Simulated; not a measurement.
## VBiO4, pressure series

Take VBiO₄ (space group I4_1/a, No. 88; a = 5.1660 Å, c = 11.7795 Å) as the base.

Cell and atoms are relaxed at each pressure.

Level of theory: PBE (plane waves to 420 eV, PAW, without spin-orbit coupling), earlier PAW set.

```tsv
case	lattice parameter a	smallest direct gap	width of the top valence band
base	5.166 Å	2.29 eV	0.65 eV
pressure −2 GPa	(withheld)	2.32 eV	0.59 eV
pressure −1 GPa	5.177 Å	2.30 eV	0.62 eV
pressure 1.8 GPa	5.146 Å	2.26 eV	(withheld)
pressure 4.2 GPa	(withheld)	2.22 eV	0.77 eV
pressure 9 GPa	5.076 Å	2.14 eV	0.90 eV
```

Task: Some entries are withheld; estimate them.

Result: 
- pressure −2 GPa, lattice parameter a: 5.189 Å
- pressure 1.8 GPa, width of the top valence band: 0.70 eV
- pressure 4.2 GPa, lattice parameter a: 5.122 Å

Spin-orbit coupling, missing from the scalar runs, can matter with Bi. Load acts through the strain it causes; cell and atoms are relaxed under it. Stability against distortions was not tested. No other phases were tried under pressure. Seeded moments were not kept for the base. The final runs are not spin-polarised.

The program is a quantum-chemistry and plane-wave code.
